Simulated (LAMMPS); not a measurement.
Consider a symmetric tilt boundary about [001] in Au (fcc), boundary plane (760) of one grain on (7-60) of the other (0 K).

All values are model results, not measurements: classical force field (static), pair style eam, the elements' _u3.eam files (universal-3 set of Foiles, Baskes and Daw) (LAMMPS).

- boundary energy (lowest found): 0.324 J/m²
- excess volume: 0.08 Å
- Σ: 85
- rotation about the axis: 81.20 °
- disorientation (full cubic symmetry): 8.797 °
- largest excess energy of an atom: 0.23 eV
- lattice constant at 0 K: 4.080 Å
- cost: very roughly 40 core-seconds

Potential: the _u3.eam files of the LAMMPS distribution; the Cu file's header cites Foiles et al, Phys Rev B, 33, 7983 (1986).
